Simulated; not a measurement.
The parent structure is Pt in the fcc (Cu type) structure (space group Fm-3m, No. 225; a = 3.9721 Å; relaxed with 0.1 eV smearing). Axes: x, y, z lie along the cube axes.

Calculations: Kohn–Sham DFT with the PBE functional, run with PAW and 420 eV plane waves, without spin-orbit coupling.

Strains are applied to the cell and any free atomic positions relax; under biaxial strain the out-of-plane vector relaxes too; under stress the whole cell relaxes.

One change was made to it. Results:

The energy goes up by 21 meV/atom; the band gap stays zero.

### Question
Which of these changes matches the shifts?
(A) biaxial strain −2.48 %, plane normal [111], relaxed out of plane
(B) biaxial strain −4.02 %, plane normal [001], relaxed out of plane
(C) isotropic strain +2.20 %
(D) uniaxial stress, 3 GPa tension along x

### Answer
A, biaxial strain −2.48 %, plane normal [111], relaxed out of plane. For comparison, the energy relative to the base in the other runs: biaxial strain −4.02 %, plane normal [001], relaxed out of plane gives +45 meV/atom; uniaxial stress, 3 GPa tension along x gives +3.2 meV/atom; isotropic strain +2.20 % gives +48 meV/atom.

Stability under load was not tested beyond the relaxation. The final runs are not spin-polarised. Pt lies near a magnetic instability that expansion can trigger; it was not tested.
